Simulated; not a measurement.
Results of r²SCAN-D4 (plane waves, PAW) for cubic perovskite TlCdF₃.

Numerical settings: plane-wave cutoff 560 eV, 8×8×8 k mesh, Fermi–Dirac smearing 0.01 eV, scalar-relativistic PAW data made under PBE.

Computed at the level's own relaxed cell.

### Question
Predict the equilibrium volume per atom, lattice constant a, smallest direct gap on the k points sampled, band gap and Γ–Γ gap.

### Answer

equilibrium volume per atom: 16.96 Å³/atom
lattice constant a: 4.393 Å
smallest direct gap on the k points sampled: 4.70 eV
band gap: 4.28 eV
Γ–Γ gap: 7.50 eV

Spin–orbit coupling is not included; with these elements it can move the gap by several tenths of an eV or more.

Cost on a shared machine: around 2.3 core-minutes (rough).

The program is an electronic-structure code.
